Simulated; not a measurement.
Consider MgB2 (space group P6/mmm, No. 191; a = 3.075 Å, c = 3.525 Å; relaxed with 0.1 eV smearing). Axes: x lies along a and z along c of the hexagonal cell.

All numbers come from PBE, no spin-orbit coupling.

Base values:

```
Property                         Value
-----------------------------  -------
Pressure                       0.0 GPa
Shortest interatomic distance  1.776 Å
```

Now apply this change: uniaxial strain ε_zz = −2.00 %, all other strain components held at zero; the atoms relax in the strained cell.

Q: What does the calculation give for the energy relative to the base after the change?

A: The energy rises by 3.2 meV/atom.

Q: What happens to the pressure?

A: The pressure (mean of the normal stresses, compression positive) goes from zero to 2.4 GPa.

Q: What does the calculation give for the shortest interatomic distance after the change?

A: The shortest interatomic distance stays 1.776 Å.

No phonon test of stability was made. All final runs are without spin polarisation.
